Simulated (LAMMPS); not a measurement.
One boundary with several potentials: a symmetric tilt boundary about [001] in Ni (fcc), boundary plane (830) of one grain on (8-30) of the other, Σ73.

Potentials compared:
- EAM-type CuNi.eam.alloy: classical force field (static), pair style eam/alloy, file CuNi.eam.alloy (LAMMPS); Onat and Durukanoglu, J Phys Cond Matt, 26, 035404 (2014)
- EAM-type NiAlH_jea.eam.alloy: classical force field (static), pair style eam/alloy, file NiAlH_jea.eam.alloy (LAMMPS); Moody and Baskes, Modell Sim Mater Sci Eng, 3, 289-307 (1995)
- EAM-type smf7: classical force field (static), pair style eam, the elements' _smf7.eam files (smf7) (LAMMPS); Foiles, Phys Rev B 32, 7685 (1985)
- EAM-type universal-3 set of Foiles, Baskes and Daw: classical force field (static), pair style eam, the elements' _u3.eam files (universal-3 set of Foiles, Baskes and Daw) (LAMMPS); Foiles et al, Phys Rev B, 33, 7983 (1986)

```csv
potential,energy,excess volume,lattice constant
EAM-type CuNi.eam.alloy,1.26 J/m²,0.37 Å,3.520 Å
EAM-type NiAlH_jea.eam.alloy,1.23 J/m²,0.43 Å,3.520 Å
EAM-type smf7,1.52 J/m²,0.39 Å,3.520 Å
"EAM-type universal-3 set of Foiles, Baskes and Daw",1.43 J/m²,0.40 Å,3.520 Å
```
